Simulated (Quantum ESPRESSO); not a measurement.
# Habitual settings against a tight run: a (001) slab of Ca (cut from a parent of space group no. 225; 4 atoms in the cell)

Self-consistent single point.

```
CELL_PARAMETERS angstrom
      3.94025     0.00000     0.00000
     -3.94025     3.94025     0.00000
      0.00000     0.00000    24.36530
ATOMIC_POSITIONS crystal
  Ca 0.00000 0.00000 0.44278
  Ca 0.00000 0.50000 0.32834
  Ca 0.00000 0.00000 0.67166
  Ca 0.00000 0.50000 0.55722
```

Method: PBE, PseudoDojo standard norm-conserving (PBE) pseudopotentials (plane waves; Quantum ESPRESSO).

Base settings: ecutwfc = 70 Ry; occupations = smearing; smearing = gaussian; degauss = 0.0099958 Ry; mixing_mode = local-TF; potentials = {Ca: Ca.upf}; K_POINTS = automatic 10 10 1 0 0 0; conv_thr = 1e-09 Ry; mixing_beta = 0.3.

Tight run (finer mesh or higher cutoff; not a proven limit): ecutwfc: 70 Ry → 98 Ry; conv_thr: 1e-09 Ry → 7.3e-11 Ry; K_POINTS: automatic 10 10 1 0 0 0 → automatic 14 14 1 0 0 0. It gave Fermi level (on the code's own zero) 0.83 eV; pressure averaged over the cell with its vacuum -0.44 GPa; largest force (vector length) 0.126 eV/Å.

Quick runs, as changes from the base:
- A: the base itself
- B: ecutwfc: 70 Ry → 35 Ry; conv_thr: 1e-09 Ry → 7.3e-06 Ry; K_POINTS: automatic 10 10 1 0 0 0 → automatic 8 8 1 0 0 0
- C: ecutwfc: 70 Ry → 35 Ry; smearing: gaussian → fermi-dirac; degauss: 0.0099958 Ry → 0.019992 Ry; K_POINTS: automatic 10 10 1 0 0 0 → automatic 4 4 1 0 0 0
- D: ecutwfc: 70 Ry → 42 Ry; degauss: 0.0099958 Ry → 0.036749 Ry; K_POINTS: automatic 10 10 1 0 0 0 → automatic 1 1 1 0 0 0
- E: ecutwfc: 70 Ry → 45 Ry; conv_thr: 1e-09 Ry → 7.3e-06 Ry; K_POINTS: automatic 10 10 1 0 0 0 → automatic 6 6 1 0 0 0; potentials: PseudoDojo standard norm-conserving (LDA) [LDA (PW92)]
- F: ecutwfc: 70 Ry → 49 Ry; smearing: gaussian → marzari-vanderbilt; degauss: 0.0099958 Ry → 0.036749 Ry; K_POINTS: automatic 10 10 1 0 0 0 → automatic 4 4 1 0 0 0

Energies are extrapolated to zero smearing width, which holds to low order in the width alone (under cold and Methfessel-Paxton smearing the free energy itself is taken).

Dashes: time of D, under 30 s; energy of E, another energy zero.

† marks runs with another functional, U, potentials or spin treatment: their distance from the tight run is not a convergence error alone.

The count of work is k-points × plane waves × bands × iterations; it is no time. Core times come from one kind of shared machine and are given to one figure; runs under 30 s give none.

The starting cell comes from a database of computed structures (which also holds hypothetical and non-ambient phases and stackings), without a prior relaxation at this level. The slab is cut from that crystal, and its faces are unrelaxed. Its lattice was rescaled in the plane by a random factor within 2.5 % of one.

| run | energy less tight (meV/atom) | largest miss in a force vector (eV/Å) | count of work / tight | core time / tight (rough) |
|---|---|---|---|---|
| A | 0.6 | 0.003 | 0.35 | 0.3 |
| B | 671.9 | 0.020 | 0.057 | 0.04 |
| C | 652.5 | 0.040 | 0.039 | 0.04 |
| D | -2114.6 | 0.696 | 0.0060 | – |
| E† | – | 0.138 | 0.048 | 0.05 |
| F | 27.2 | 0.054 | 0.056 | 0.06 |

Among the runs at the tight run's level, the energy misses run from 0.6 to 2114.6 meV/atom.
